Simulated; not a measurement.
L1₀ (CuAu-type) FePt, magnetic moment

Reference value: 2.8 μB (measured, temperature not stated, Fe site; as tabulated in Paudyal et al. (2004), arXiv:cond-mat/0312215).

```json
[
 {"level (code)": "LDA", "value (μB)": "2.75", "cell (Å³/atom)": "13.03", "difference (μB)": "-0.05"},
 {"level (code)": "BLYP", "value (μB)": "2.90", "cell (Å³/atom)": "13.85", "difference (μB)": "+0.10"},
 {"level (code)": "PBE", "value (μB)": "2.98", "cell (Å³/atom)": "14.02", "difference (μB)": "+0.18"},
 {"level (code)": "RPBE", "value (μB)": "3.00", "cell (Å³/atom)": "13.85", "difference (μB)": "+0.20"},
 {"level (code)": "PBE-D4", "value (μB)": "2.93", "cell (Å³/atom)": "13.66", "difference (μB)": "+0.13"},
 {"level (code)": "rVV10", "value (μB)": "2.94", "cell (Å³/atom)": "14.32", "difference (μB)": "+0.14"},
 {"level (code)": "r²SCAN", "value (μB)": "3.29", "cell (Å³/atom)": "13.91", "difference (μB)": "+0.49"},
 {"level (code)": "HSE06", "value (μB)": "3.52", "cell (Å³/atom)": "14.16", "difference (μB)": "+0.72"},
 {"level (code)": "PBE0", "value (μB)": "3.52", "cell (Å³/atom)": "14.16", "difference (μB)": "+0.72"}
]
```

Nearest, and too close to rank with a margin of 0.10 μB (twice that across the reference) picked here for doubts on the reference and the settings, and for temperature and zero-point motion: LDA (-0.05 μB), BLYP (+0.10 μB), PBE-D4 (+0.13 μB), rVV10 (+0.14 μB), PBE (+0.18 μB), RPBE (+0.20 μB). Farthest off: HSE06 (+0.72 μB), PBE0 (+0.72 μB). Within 0.4 μB: LDA, BLYP, PBE, RPBE, PBE-D4, rVV10.

Computed moments are spin moments: for ferromagnetic elements the cell's total per atom, else within a sphere about the site; measured ones can hold an orbital part. Other magnetic orders were not compared. Spin-polarised runs: LDA (parallel moments), BLYP (parallel moments), PBE (parallel moments), RPBE (parallel moments), PBE-D4 (parallel moments), rVV10 (parallel moments), r²SCAN (parallel moments), HSE06 (parallel moments), PBE0 (parallel moments). Density-functional levels without +SOC have no spin–orbit coupling. Values are at the level's own equilibrium cell; BLYP at the measured cell; RPBE at the measured cell. Cutoffs and k meshes differ between the levels. The program's density-functional and Hartree–Fock values are scalar-relativistic unless marked +SOC, with PAW data made under PBE.

Differences are worked out from the printed values.

The program is a code for electronic structure.
